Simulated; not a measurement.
# What N interstitial (started 1.72 Å from the nearest host atom), symmetric start does to YN

Start from a 24-atom supercell of YN in the rock salt structure (space group Fm-3m, No. 225; a = 4.856 Å) at its relaxed geometry.

The change: a neutral N interstitial (started 1.72 Å from the nearest host atom), symmetric start, atoms relaxed at fixed cell.

All numbers come from PBEsol, no spin-orbit coupling. Settings: 4×3×4 k-points, 0.05 eV Fermi–Dirac smearing.

```tsv
quantity	base	changed	shift
pressure	0.0 GPa	4.8 GPa	+4.8 GPa
gap of the supercell	0.08 eV	zero	–
largest displacement of a host atom from its site in the perfect cell	–	0.35 Å	–
final site of the added atom	–	2 N at 1.89 Å, 6 Y at 2.06–2.85 Å	–
```

In so small a cell the defect repeats every few ångströms: this is an ordered compound, not a dilute defect. A case with no gap was solved on a k-mesh chosen for an insulator, which is coarse for it. The defect started on the symmetric site and kept its symmetry, so it may sit on a saddle. The final runs are not spin-polarised. The defect cell has an odd number of electrons, so without spin polarisation it can't show a gap: its zero gap doesn't prove a metal. The zero or small gap of YN can change with the level of theory.
